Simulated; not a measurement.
We consider ZnSnO₃ (R-3, No. 148; cell taken from a computed entry), described by r²SCAN (plane waves, PAW).

Run with plane-wave cutoff 560 eV, 8×8×8 k mesh, Fermi–Dirac smearing 0.01 eV, scalar-relativistic PAW data made under PBE.

Cell (relaxed with PBEsol):

```
SnZnO3
1.0
    2.65354     1.53202     4.67542
   -2.65354     1.53202     4.67542
    0.00000    -3.06405     4.67542
Zn Sn O
2 2 6
Cartesian
  0.00000   0.00000   5.11961
  0.00000   0.00000   8.90665
  0.00000   0.00000   2.09218
  0.00000   0.00000  11.93407
 -1.05288  -1.56143   5.86114
  1.05288   1.56143   8.16512
  1.87868  -0.13111   5.86114
 -1.87868   0.13111   8.16512
 -0.82580   1.69253   5.86114
  0.82580  -1.69253   8.16512
```

Task: Give the computed band gap and smallest direct gap on the k points sampled.

Result: 
- band gap: 2.13 eV
- smallest direct gap on the k points sampled: 2.20 eV

Note: cell and atoms aren't relaxed at this level (largest force component 0.18 eV/Å, pressure -0.8 GPa).

Spin–orbit coupling is not included.

Static lattice: no zero-point or thermal effects.
